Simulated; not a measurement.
Ag interstitial in metastable alpha cristobalite (the name describes the start): one set of geometries, relaxed with PBE, evaluated (PAW, plane waves to 420 eV, 500 eV under r2SCAN) with PBE, r2SCAN.

Details: 96-site cell; 2×2×2 shifted k-points; start: void with 4O nearest; charged states image-corrected; energies good to tenths of an eV; relaxed from one start, so a lower configuration may exist; flagged in the runs: a host whose relaxation on this sampling wasn't shown to rest, a strain field that reaches the edge of the cell.

```
quantity                                       PBE  r2SCAN
--------------------------------------------  ----  ------
host gap (eV)                                 5.51       …
ε(+1/0) above the VBM (eV)                    3.87       …
neutral formation energy against fcc Ag (eV)  3.38       …
largest moment on one atom at charge 0 (μB)   0.25       …
```

Question: Given the lower rungs, what does r2SCAN give?

Answer: 
- host gap (eV), r2SCAN: 6.14
- ε(+1/0) above the VBM (eV), r2SCAN: 4.37
- neutral formation energy against fcc Ag (eV), r2SCAN: 3.24
- largest moment on one atom at charge 0 (μB), r2SCAN: 0.25

The program is an electronic-structure code.
